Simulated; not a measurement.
Base system: RbBr in the rock salt structure (space group Fm-3m, No. 225; a = 7.018 Å). Axes: x, y, z lie along the cube axes.

Calculations: plane-wave PAW DFT at the PBE level (unnamed code 420 eV), no spin-orbit coupling.

Before the change:

* **Band gap**: 4.19 eV

Modification: a free-standing slab of 5 layers (10 atoms, 2 a layer) is cut normal to the z axis, with 15 Å of vacuum and the in-plane cell held at bulk.

Problem. Predict the new band gap, change of the spacing d23 from its bulk value of 3.509 Å, change of the spacing d12 from its bulk value of 3.509 Å, excess energy per area of both faces and gap character.

Solution. The band gap drops by 0.02 eV, from 4.19 eV to 4.17 eV; the change of the spacing d23 from its bulk value of 3.509 Å amounts to +0.1 %; the change of the spacing d12 from its bulk value of 3.509 Å is -0.8 %; the excess energy per area of both faces (slab less bulk energy over the cell's area: twice a surface energy) comes out as 0.18 J/m²; the gap character is direct at Γ.

The excess energy carries the mismatch between the slab's and the bulk's meshes. Stability against distortions was not tested. k-point labels follow each cell's own Brillouin zone.
